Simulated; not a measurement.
# Element substitutions in PbI2

Start from PbI₂ in the CdI2 type structure (space group P-3m1, No. 164; a = 4.5593 Å, c = 6.9727 Å).

Each row replaces one element on all its sites; cell and atoms are relaxed.

Computed with PBE-D3(BJ) (plane waves to 420 eV, PAW, no SOC), earlier PAW set.

```csv
variant,band gap,lattice parameter a
base,2.19 eV,455.9 pm
Pb → Si,1.47 eV,412.6 pm
I → Sb,zero,425.0 pm
Pb → Tl,zero,437.6 pm
Pb → W,zero,399.6 pm
```

The magnetic state is the one reached from the starting moments; the real material's order can differ, and small cells can't hold many antiferromagnetic ones. Spin-orbit coupling, missing from the scalar runs, can matter with I and Pb. No phonon test of stability was made. As relaxed here, SiI2, PbSb2, TlI2 and WI2 are hypothetical phases, not in the database extracts checked. Spin-polarised in the final run: WI2; the other runs are not. An odd electron count without spin: TlI2. The program warned that a D3 coordination switch lies within reach, so dispersion energies are less smooth here.

The program is a code for electronic structure.
